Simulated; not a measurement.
Base system: GaAs in the zinc blende structure (space group F-43m, No. 216).

```yaml
crystal:
  lattice:
    - [0.00000, 2.87279, 2.87279]
    - [2.87279, 0.00000, 2.87279]
    - [2.87279, 2.87279, 0.00000]
  atoms:
    - { symbol: As, position: [0.75000, 0.75000, 0.75000] }
    - { symbol: Ga, position: [0.00000, 0.00000, 0.00000] }
```

The other end (x = 1) is AlAs in the zinc blende structure (space group F-43m, No. 216): 23.50 Å³/atom, gap 1.50 eV.

All numbers come from an electronic-structure code, PBE, PAW, cutoff 420 eV, no spin-orbit coupling.

Base values:

| Property | Result |
|---|---|
| Valence-band top at Γ | 0.00, 0.00, 0.00 eV |
| Volume per atom | 23.71 Å³ |
| Band gap | 0.16 eV |
| Gap character | direct at Γ |

Perturbation: a fraction x = 0.25 of the Ga sites is given to Al, ordered in a cell of 8 atoms (starting symmetry Cm) and fully relaxed.

Starting cell:

```
CELL_PARAMETERS angstrom
      0.00000    -2.87066    -2.87066
     -2.87066    -2.87066     5.74131
     -5.74131     2.87066    -2.87066
ATOMIC_POSITIONS crystal
  As 0.31250 0.62500 0.43750
  As 0.81250 0.62500 0.93750
  As 0.06250 0.12500 0.68750
  As 0.56250 0.12500 0.18750
  Ga 0.00000 0.00000 0.00000
  Ga 0.50000 0.00000 0.50000
  Ga 0.75000 0.50000 0.25000
  Al 0.25000 0.50000 0.75000
```

Problem. What does the calculation give for the valence-band top at Γ, mean first-shell distances, volume per atom, band gap and gap character after the change?

Solution. The valence-band top at Γ (three highest levels, from the VBM) becomes 0.00, -0.01, -0.02 eV (base: 0.00, 0.00, 0.00 eV); the mean first-shell distances amounts to Ga–As 2.488 Å (end compound 2.488 Å), Al–As 2.480 Å (end compound 2.480 Å); the volume per atom shrinks by 0.05 Å³, from 23.71 Å³ to 23.66 Å³; the band gap rises by 0.32 eV, from 0.16 eV to 0.48 eV; the gap character (in this cell's own zone, which can be folded) is still direct at Γ.

These are small ordered cells, not random alloys; other orderings at the same x differ. Stability against distortions was not tested. A zero or small gap of GaAs can be the functional's error rather than a property of the material. Labels are those of the standard path for the cell's own space group.
